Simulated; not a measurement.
# A short local hop of interstitial Cu in K2GeF6 (P6_3mc), charge state +1

Defect migration in K2GeF6 (P6_3mc): interstitial Cu, charge state +1. These are PBE, PAW (plane waves to 420 eV) values and carry that method's errors.

72-site cell at the relaxed PBE lattice, the Γ point alone, smearing 0.01 eV, spin-restricted, no finite-size correction. Static, classical nuclei. The charge state is imposed; whether it is stable for some Fermi level was not computed. Sites that were not tried may lie lower.

Barriers: single points on a 2×2×2 k-point mesh shifted by half a step along c at the bands' geometries.

```tsv
Route	Start site over the lowest site run (eV)	Hop (Å)	Forward barrier (eV)	Backward barrier (eV)	Neighbours at the start	Neighbours at the saddle	Saddle order	Forward, on the band's own sampling (eV)
several atoms move together, Cu the farthest (a rearrangement that moves the defect's centre by under 1 Å)	0.00	0.96	0.07	0.07	2 F at 1.90, F at 2.37, F at 2.39 Å	F at 1.98, 2 F at 2.06, 2 F at 2.47 Å	not checked, on a symmetry element	0.08
```

The path comes from a climbing-image nudged elastic band run. Only this short hop is given, so its barrier isn't shown to be that of long-range Cu migration.  A band can be held on a symmetry element, so unchecked saddle points there may be too high.
